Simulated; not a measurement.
The starting structures come from a database of crystals and need not be the phases stable at ambient conditions.

 Where the default PAW files enter, the runs use the earlier of the program's two default sets.

**Evanescent states of Ba2ZnN2 (I4/mmm, not sure to be the ambient phase, 5 atoms a cell, 22.9 Å³ an atom, -3 GPa at this level) along the normal of (110)**

Calculation: PBEsol (plane waves, PAW).

The gap is the functional's own, uncorrected, and κ follows it; spin-orbit coupling is left out. Mid-gap values are interpolated between the computed energies.

Energies count from the valence-band top; κ is the least over a 6×6 mesh across the current.

```csv
E (eV),κ (1/Å),where
0.03,0.048,Γ
0.07,0.080,Γ
0.12,?,Γ
0.17,?,Γ
0.23,?,Γ
0.28,?,Γ
0.33,?,Γ
0.38,0.168,Γ
0.42,0.150,Γ
```

Task: Some entries are withheld; supply them.

Result: 
- 0.12, κ (1/Å): 0.102
- 0.17, κ (1/Å): 0.120
- 0.23, κ (1/Å): 0.134
- 0.28, κ (1/Å): 0.147
- 0.33, κ (1/Å): 0.158
